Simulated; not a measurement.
A working input for Rb₂TiCl₆ (Fm-3m, 9 atoms in the cell) (DFT, LDA (PW92), plane waves, default PAW files made with PBE):

Input:
```yaml
crystal:
  lattice:
    - [0.000000, 4.960146, 4.960146]
    - [4.960146, 0.000000, 4.960146]
    - [4.960146, 4.960146, 0.000000]
  atoms:
    - { symbol: Rb, position_ang: [2.480073, 2.480073, 2.480073] }
    - { symbol: Rb, position_ang: [7.440219, 7.440219, 7.440219] }
    - { symbol: Ti, position_ang: [0.000000, 0.000000, 0.000000] }
    - { symbol: Cl, position_ang: [2.351109, 4.960146, 4.960146] }
    - { symbol: Cl, position_ang: [7.569183, 4.960146, 4.960146] }
    - { symbol: Cl, position_ang: [4.960146, 2.351109, 4.960146] }
    - { symbol: Cl, position_ang: [4.960146, 7.569183, 4.960146] }
    - { symbol: Cl, position_ang: [4.960146, 4.960146, 2.351109] }
    - { symbol: Cl, position_ang: [4.960146, 4.960146, 7.569183] }
kpoints:
  mp_grid:
    grid: [4, 4, 4]
hamiltonian:
  xc: lda
  pseudopotentials:
    kind: paw
scf:
  occupations:
    method: cold
    width: 0.02 Ry
output:
  forces: true
  eigenvalues: true
  stress: true
```

The run converged in 8 iterations: free energy E − TS (on the zero of these files) -15072.6597 eV; top of the valence band (on the code's own zero) 2.31 eV; gap on the k-point mesh 1.99 eV; pressure -2.49 GPa; largest force (vector length) 0.303 eV/Å. Each of these slips is then made, one at a time:

(1)
```diff
-  xc: lda
+  xc: hse
```

(2)
fractional positions typed under position_ang

Problem. What happens in each case?

Solution. 
(1) A value that the program does not know. The program stopped before any SCF iteration.
```
Error: YAML parse error: error: line 20 column 7: hamiltonian.xc: unknown variant `hse`, expected one of `lda`, `lda-pw`, `pw92`, `pbe`, `pbesol`, `rpbe`, `revpbe`, `blyp`, `pbe0`, `revpbe0`, `b3lyp`, `b3lyp5`, `hse06`, `wpbeh`, `hiss`, `lc_wpbe`, `cam_b3lyp`, `hf`, `r2scan`, `r2scanh`, `r2scan0`, `r2scan50`
  --> <input>:20:7
   |
18 |  [...]
```

(2) Fractional and Cartesian coordinates mixed up. The program stopped before any SCF iteration.
```
SCF: the overlap matrix is not positive definite, so this SCF or pass stopped before solving anything: energies and bands computed with it would not be physical. With PAW pseudopotential files every eigenvalue of that matrix must be above 0; at 13 of 13 k-points the lowest is not, and the worst, at k-point 3 (counted from zero), is -7.9e-2 (as comp [...]
```

The starting cell was generated: these elements placed on a structure prototype, without a prior relaxation; it need not be a known phase or ordering of this composition. The program's pressure includes its estimate of the finite-basis (Pulay) stress.

Left out of this page: 2 runs of the series outside the window shown, repeating another row's setting, or not comparable; 1 run of the series stopped by limits of time or memory.
